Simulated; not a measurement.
Step 11 of a relaxation of a melt-quenched model of amorphous Ge$_{45}$S$_{45}$. It is a model cell: composition and starting density were chosen by hand, and all elements were melted together.

```xyz
90
Lattice="12.9273 -0.2961 -0.2305 -0.2961 13.5122 0.0246 -0.2305 0.0246 13.6277" Properties=species:S:1:pos:R:3 pbc="T T T"
Ge    12.2861     9.9033     8.1027
Ge     2.2748    11.5199     1.2498
Ge    11.0632    12.3176    -0.1955
Ge     4.5671    12.8758    12.1231
Ge     0.5972     4.5793     5.3864
Ge     7.5880    12.5006     0.2748
Ge     9.2541     1.8815     3.2359
Ge     7.2594     8.6081     3.0467
Ge     8.3458     2.8335     8.7737
Ge    10.4172     6.3224     3.8167
Ge    10.9521     9.2091     2.7587
Ge     3.6170     6.2427     4.1040
Ge     0.6967    11.1465    10.4421
Ge     9.7275    12.8475     2.8223
Ge     2.8874     8.0065     7.5991
Ge    10.9079     1.0239     6.1246
Ge     6.7105    10.3914    10.8221
Ge     5.4579     2.9256     7.3940
Ge     2.6175     1.9034     8.8407
Ge    11.0914    11.1013     6.1164
Ge     1.8050     1.1672    12.1700
Ge     8.4896     9.9596     7.7478
Ge     4.1454     8.4076     2.6183
Ge     0.8568     7.1893    10.0957
Ge     1.1055     1.3585     2.5526
Ge     4.8052    10.0156     7.8273
Ge     6.9303    -0.3730     5.8868
Ge     2.6037     0.3807     4.8484
Ge     9.6400     1.6440     0.3712
Ge     2.5590     5.9657     0.9569
Ge     5.4418     7.3151    12.7218
Ge    12.2543     3.0245    12.1758
Ge     8.8534    10.5491     2.1349
Ge     7.0117     5.0272     2.0958
Ge    10.2263    12.9874     9.4138
Ge    10.6419     4.0677     6.9676
Ge     7.4358     0.5199    11.4203
Ge    12.7921     4.2474     9.5046
Ge     8.6518     3.6897    11.4747
Ge    12.2618    12.4771     3.1990
Ge     4.6646    11.2405     4.6966
Ge    10.7034     9.0653    11.2680
Ge     5.5119     5.8089     9.4232
Ge     3.2114     3.4589    12.4122
Ge     5.3545     2.7181     3.9440
S      0.1931     9.0063    11.5513
S      2.3289     4.7528     2.8207
S      7.5211     7.1813     1.1823
S      9.0840    10.6646    -0.1702
S      9.7901     1.0340    11.1070
S      2.6474     5.8732     6.2383
S     11.3758     2.2082     4.1044
S      6.9816     2.0955     5.7532
S      2.9697    10.1058     3.7991
S     11.7399     7.1166     2.1818
S      0.8634     0.9166    10.0743
S     -0.4995    13.2938     6.1489
S     10.3901     8.7673     8.9001
S      3.8058    12.5906     6.2969
S      7.3196     2.3940    13.0018
S     11.3965    11.4704    11.0995
S     10.5392     3.8554    -0.3335
S      1.1983     4.9403    12.8603
S      3.4281     2.5448     5.2944
S      4.7388    11.4695    10.2409
S      6.7576     5.8023    11.3826
S      2.1317    12.4662    12.5698
S     -0.2973    11.3142     1.3270
S     12.4047    10.3213     4.2777
S      4.6666     5.5083     0.2629
S      9.1314    12.8505     5.0699
S      6.5893     8.7860     8.8955
S      8.1279    11.8896     9.1934
S      9.4026     8.2538     4.4680
S     11.7130     5.9315     5.6570
S      5.6885     5.1963     4.3018
S      5.6313    11.3262     0.0968
S      0.2336     1.3470     0.1484
S      6.4080     1.8477     9.6952
S      3.1232     7.6017     9.9269
S     10.6646     5.0285     9.1589
S      6.0031    12.6626     3.6282
S      0.5104     8.1620     7.9029
S      3.1950     3.7805    10.0718
S      3.1109     0.1586     2.2022
S      2.2593     8.1440     1.1743
S     12.9718     3.1884     7.2642
S      7.1146     4.6829     7.9152
S      6.0253     9.8302     5.8107
S      9.0043     4.6578     3.4560
```

The numbers are results of PBE, scalar-relativistic without spin-orbit coupling (plane waves to 420 eV, PAW), not measurements. Sampling: one k-point at (1/4, 1/4, 1/4); Fermi-Dirac width 0.05 eV; no spin polarisation.

### Question
Predict the force on each atom.

### Answer

```tsv
atom	Fx	Fy	Fz
Ge1	0.03	0.04	0.01
Ge2	0.01	0.03	0.00
Ge3	0.00	-0.01	-0.01
Ge4	0.00	0.04	0.00
Ge5	0.06	0.00	0.00
Ge6	0.00	0.01	-0.06
Ge7	-0.01	0.01	0.04
Ge8	-0.11	0.06	0.05
Ge9	0.03	0.01	0.13
Ge10	0.06	-0.06	0.03
Ge11	-0.08	-0.03	0.07
Ge12	0.00	-0.01	-0.02
Ge13	0.01	-0.03	-0.01
Ge14	-0.03	-0.04	-0.06
Ge15	0.02	0.03	0.05
Ge16	0.00	-0.01	0.01
Ge17	-0.05	0.02	0.00
Ge18	-0.02	-0.07	0.01
Ge19	-0.35	0.12	-0.12
Ge20	-0.02	-0.01	0.03
Ge21	-0.06	0.07	0.03
Ge22	-0.01	0.00	0.01
Ge23	-0.05	-0.01	-0.01
Ge24	-0.02	0.01	-0.07
Ge25	-0.03	-0.02	0.07
Ge26	-0.01	0.00	0.00
Ge27	0.05	0.00	-0.04
Ge28	-0.02	0.05	0.01
Ge29	0.01	0.02	-0.08
Ge30	0.03	-0.02	-0.04
Ge31	0.37	0.08	0.42
Ge32	-0.02	-0.01	-0.02
Ge33	0.01	-0.01	0.02
Ge34	-0.08	-0.10	-0.02
Ge35	-0.01	-0.01	0.05
Ge36	0.00	-0.01	0.03
Ge37	0.03	0.01	-0.03
Ge38	0.04	0.05	0.04
Ge39	-0.14	0.14	0.01
Ge40	-0.01	-0.03	-0.07
Ge41	-0.04	0.02	0.03
Ge42	0.01	-0.01	-0.01
Ge43	0.12	0.03	0.06
Ge44	0.05	-0.05	-0.07
Ge45	0.05	0.01	-0.04
S46	0.00	-0.05	-0.02
S47	-0.03	0.03	0.01
S48	0.06	-0.06	-0.23
S49	-0.03	-0.04	0.02
S50	0.01	-0.08	-0.05
S51	0.01	0.02	-0.03
S52	0.00	0.00	-0.01
S53	0.03	0.01	-0.02
S54	-0.01	-0.02	-0.02
S55	-0.02	0.02	0.01
S56	0.13	-0.02	-0.02
S57	-0.02	-0.01	0.05
S58	0.01	0.00	0.00
S59	-0.06	-0.01	-0.03
S60	0.01	0.01	-0.01
S61	0.00	-0.01	0.03
S62	-0.02	0.05	0.00
S63	0.06	-0.03	-0.01
S64	0.06	0.05	-0.03
S65	-0.04	0.01	0.01
S66	0.23	-0.16	0.04
S67	0.02	0.10	0.05
S68	0.00	0.03	0.02
S69	-0.03	-0.02	0.00
S70	-0.02	-0.04	0.11
S71	-0.05	0.08	-0.03
S72	-0.04	-0.03	0.02
S73	-0.01	-0.04	-0.01
S74	-0.05	-0.05	-0.01
S75	0.00	0.00	-0.03
S76	0.03	0.06	-0.03
S77	0.01	0.02	0.03
S78	-0.05	0.00	0.03
S79	0.03	-0.07	-0.03
S80	-0.05	-0.03	-0.05
S81	0.00	0.03	-0.05
S82	-0.02	-0.02	-0.01
S83	-0.01	0.03	-0.05
S84	0.05	-0.08	0.00
S85	-0.02	0.00	0.05
S86	0.00	0.00	-0.01
S87	0.10	0.00	0.04
S88	-0.09	-0.01	0.03
S89	-0.01	0.01	-0.04
S90	0.00	0.01	-0.08
```
(forces in eV/Å)
